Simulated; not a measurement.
A computed series for Ti: response to strain

Take Ti in the hcp (Mg type) structure (space group P6_3/mmc, No. 194; relaxed with 0.1 eV smearing) as the base.

```
Ti
1.0
    2.86439     0.00000     0.00000
   -1.43219     2.48063     0.00000
    0.00000     0.00000     4.53728
Ti
2
Cartesian
  1.43219   0.82688   3.40296
  0.00000   1.65375   1.13432
```

Cartesian axes are those of the cell as printed.

Strains are applied to the cell and any free atomic positions relax.

Level of theory: LDA, without spin-orbit coupling.

Candidates:
(a) uniaxial strain ε_zz = −2.00 %
(b) uniaxial strain ε_zz = +1.50 %
(c) uniaxial strain ε_zz = +2.50 %
(d) uniaxial strain ε_zz = −0.50 %
(e) uniaxial strain ε_zz = −1.00 %

Notes on the quantities. energy relative to the base: free energy F.

Q: Order them by energy relative to the base, highest first.

A: (c) uniaxial strain ε_zz = +2.50 % (+6.1 meV/atom), (a) uniaxial strain ε_zz = −2.00 % (+4.2 meV/atom), (b) uniaxial strain ε_zz = +1.50 % (+2.2 meV/atom), (e) uniaxial strain ε_zz = −1.00 % (+1.0 meV/atom), (d) uniaxial strain ε_zz = −0.50 % (+0.3 meV/atom)

Whether these cells are dynamically stable was not tested. All final runs are without spin polarisation.
